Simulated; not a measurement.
Start from MgS in the rock salt structure (space group Fm-3m, No. 225; a = 5.230 Å). Axes: x, y, z lie along the cube axes.

All numbers come from Kohn–Sham DFT with the PBE functional, run with PAW and 420 eV plane waves, no spin-orbit coupling.

Modification: tensor shear ε_xy = +1.14 % (engineering shear γ = 0.0228); the atoms relax in the strained cell.

Predict the stress tensor and what it implies for the stiffness.

Stress of the strained cell less that of the base (GPa, compression positive):
```
   0.02   -1.23    0.00
  -1.23    0.02    0.00
   0.00    0.00   -0.02
```

Then −Δσ/γ with γ = 2ε = 0.0228 gives relaxed-ion elastic constants: C66 ≈ 54 GPa.

No phonon test of stability was made.
